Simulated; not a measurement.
Base system: Mg in the hcp (Mg type) structure (space group P6_3/mmc, No. 194).

```xyz
2
Lattice="3.1862 0.0000 0.0000 -1.5931 2.7593 0.0000 0.0000 0.0000 5.2235" Properties=species:S:1:pos:R:3 pbc="T T T"
Mg     0.0000     1.8395     3.9176
Mg     1.5931     0.9198     1.3059
```

Cartesian axes are those of the cell as printed.

All numbers come from PBE (plane waves to 420 eV, PAW, no spin-orbit coupling), earlier PAW set.

The change: a free-standing slab of 6 layers (6 atoms, 1 a layer) is cut normal to the z axis, with 15 Å of vacuum and the in-plane cell held at bulk.

### Question
What happens to the excess energy per area of both faces and change of the spacing d12 from its bulk value of 2.612 Å?

### Answer
The excess energy per area of both faces (slab less bulk energy over the cell's area: twice a surface energy) amounts to 1.1 J/m² (uncertain by up to 0.1 J/m²); the change of the spacing d12 from its bulk value of 2.612 Å is +0.5 %.

Slab and bulk use different k-meshes, which limits the precision of the excess energy. No phonon test of stability was made.

The program is a first-principles code.
